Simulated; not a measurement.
A user runs the program on a (110) slab of NiAl (cut from a parent of space group no. 221; 6 atoms in the cell) and asks whether the run is sound. The aim is a self-consistent single point with DFT, PBE, plane waves, default PAW files.

Cell that was meant: a = 2.9386 Å, b = 4.1557 Å, c = 18.0871 Å, α = 90.00°, β = 90.00°, γ = 90.00°.

Part of the input:

Input:
```yaml
    - { symbol: Ni, position: [0.00000000, 0.43181800, 0.50000300] }
    - { symbol: Ni, position: [0.00000000, 0.93181800, 0.61298400] }
kpoints:
  mp_grid: { grid: [1, 1, 1] }
hamiltonian:
  xc: pbe
  pseudopotentials: { kind: paw }
```

The program printed (abridged):

```
WARN basis.ecutwfc = 420 eV, the default
WARN dft: RAYON_NUM_THREADS=1 ignored (pool sized by the plan → 1); use --threads N
   [... lines left out ...]
Bands: 38, of which v1, the nominal top of the filled ones, is band 32 counted from 1 (31 counted from 0)
Symmetry: 4 space group operations
Space group: Pmm2 (ITA 25), of the structure as read, at distance tolerance 6.0e-5 Å
k-points: 1
Initial density: superposition of atomic densities (neutral atoms: chi_scale 0, normalization atom), corrected by the library's trained network
Initial wavefunctions: pseudopotential atomic-orbital guess
Eigensolver: davidson
Functional: x = pbe(κ = 0.804, μ = 0.2195149727645171), c = pbe(β = 0.06672455060314922)
SCF iter   1: F=—  HF=-19138.138241 eV  |F-HF|=—  |Δ(HF+E_count)|=         —  Δρ=4.03e-2  dr2=4.08e0  ethr=1.77e-3  p=0.000 e·Å  D=2.74e-6 V/Å  ΔV_dip=-0.00 eV  dr2_dipole=7.93e-5  V_vac-E_F(+/−)=5.51/5.51 eV  ⟨swp⟩=8.0  Hψ=183  notcnv=0
all-band conjugate gradients solve this SCF's bands
efield: sawtooth ramp at fractional position 0.9500 (placed from the atoms, in the widest stretch of the axis that holds none …
   [... lines left out ...]
SCF iter  14: F=—  HF=-19137.300614 eV  |F-HF|=—  |Δ(HF+E_count)|=   7.33e-9  Δρ=9.66e-6  dr2=1.96e-7  ethr=6.31e-10  p=-0.000 e·Å  D=-3.09e-6 V/Å  ΔV_dip=0.00 eV  dr2_dipole=2.15e-8  V_vac-E_F(+/−)=7.18/7.18 eV  ⟨swp⟩=2.0  Hψ=53  notcnv=0
SCF iter  15: F=-19137.300614 eV  HF=-19137.300614 eV  |F-HF|=6.11e-8  |Δ(HF+E_count)|=   4.23e-8  Δρ=5.05e-6  dr2=6.99e-8  ethr=1.59e-10  p=-0.000 e·Å  D=-3.15e-6 V/Å  ΔV_dip=0.00 eV  dr2_dipole=1.25e-8  V_vac-E_F(+/−)=7.18/7.18 eV  ⟨swp⟩=6.0  [...]
SCF 1 converged in 15 iterations: F = -19137.300614 eV  dr2 = 6.99e-8
Free energy (F): -19137.300614 eV
Internal energy: -19136.982291 eV  (E = F + TS)
E sigma→0 (E₀):  -19137.141452 eV
Entropy (-TS):   -0.318322 eV (-53.054 meV/atom)
Fermi energy:    -0.217668 eV
Dipole field:    D = -0.000146 V/Å  (p = -0.000178 e·Å, saw-weighted, corrected)
Work function:   Φ+ = 7.1849 eV   Φ− = 7.1822 eV
Levels:          The Fermi level and band energies are counted from a zero that moves with the ramp; work functions are not
--- Forces (eV/Å), atoms counted from 1 ---
  atom   1  Al     0.00000000     0.00000000    -1.81133314
  atom   2  Al     0.00000000     0.00000000    -0.00015667
  atom   3  Al     0.00000000     0.00000000     1.81169139
  atom   4  Ni     0.00000000     0.00000000     1.09892658
  atom   5  Ni     0.00000000     0.00000000    -0.00030167
  atom   6  Ni     0.00000000     0.00000000    -1.09874859
```

Task: Can these results be used? Check the input.

Result: The run is not sound. The fault is a single k-point for a small metallic cell. One k-point cannot sample the Fermi surface of a small cell. To fix it, use a converged k-point mesh. The run converged in 15 iterations without an error; against the sound input the free energy falls by 710 meV/atom and the largest force goes from 0.701 to 1.812 eV/Å.

An input that runs soundly differs in these lines (not the only fix; some lines may just follow from the change or write a value another way):
```diff
-  mp_grid: { grid: [1, 1, 1] }
+  mp_grid: { grid: [9, 7, 1] }
```

With that input, the run converged in 8 iterations: free energy E − TS (on the zero of these files) -19133.0408 eV; Fermi level (on the code's own zero) 1.35 eV; largest force (vector length) 0.701 eV/Å (DFT, PBE, plane waves, default PAW files).

On the sound input: the starting cell has typed, rounded lattice constants, without a prior relaxation at this level. The slab is cut from that crystal, and its faces are unrelaxed. Its lattice was rescaled in the plane by a random factor within 2.5 % of one. Spin polarisation is off.
